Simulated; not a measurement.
Band offset of AlN/GaN (111) on GaN by the potential line-up, from a (111) superlattice of 15 double layers of AlN and 3 of GaN (both in the zinc blende type), in-plane lattice that of GaN; the cell holds Al15N18Ga3 (AlN and GaN held in this type, which need not be the stable form). Offsets are the edge of GaN less that of AlN.

Levels used, each named beside its values: PBE (plane waves to 420 eV, PAW); HSE06 (plane waves to 420 eV, PAW). Geometries and values that name no level are of the first. Spin–orbit coupling is left out; PBE gaps are too small against experiment. Its k-point mesh 9×9×1, Fermi–Dirac width 0.01 eV. HSE06 ran on meshes of its own (9×9×3); its edges and gaps are taken over the mesh and over extra points off it, mostly where PBE has its edges.

```json
[
 {"quantity (eV)": "valence edge over the bulk's mean potential (HSE06)", "AlN": "2.355", "GaN": "3.288"},
 {"quantity (eV)": "conduction edge over the same (HSE06)", "AlN": "6.602", "GaN": "6.037"}
]
```

The AlN edges are those of bulk AlN stretched in the plane to GaN's lattice. In the superlattice the mean electrostatic potential energy in GaN lies -0.308 eV against that in AlN (PBE). Strained (111) layers are piezoelectric, so a field can tilt the bands within them; the offsets sought are those between the layers' mean potentials, with GaN only 3 double layers thick.

Task: Work out the offsets and the type of alignment.

Result: Valence: 3.288 − (2.355) + (-0.308) = +0.63 eV. Conduction: 6.037 − (6.602) + (-0.308) = -0.87 eV. The junction is type I (straddling).
